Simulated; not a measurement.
**GeI2, element substitutions**

Take GeI2 in the CdI2 type structure (space group P-3m1, No. 164; a = 4.214 Å, c = 6.844 Å; a model cell) as the base.

Each row replaces one element on all its sites; cell and atoms are relaxed.

Computed with plane-wave PAW DFT at the PBE-D3(BJ) level (unnamed code 420 eV), spin-orbit coupling left out.

Notes on the quantities. band gap: an upper bound: an edge found on the path is not a true extremum; the base alone.

```json
[
 {"case": "base", "band gap": "1.91 eV", "density": "5.15 g/cm³", "c/a ratio": "1.624"},
 {"case": "I → Cl", "band gap": "2.42 eV", "density": "3.05 g/cm³", "c/a ratio": "1.527"},
 {"case": "Ge → Ag", "band gap": "zero", "density": "6.52 g/cm³", "c/a ratio": "1.376"},
 {"case": "Ge → B", "band gap": "zero", "density": "5.81 g/cm³", "c/a ratio": "1.774"}
]
```

With I present, leaving out spin-orbit coupling can change the band edges. No phonon test of stability was made. As relaxed here, GeCl2, AgI2 and BI2 are hypothetical phases, not in the database extracts checked. All final runs are without spin polarisation. An odd electron count without spin: AgI2 and BI2. The program warned that a D3 coordination switch lies within reach, so dispersion energies are less smooth here.
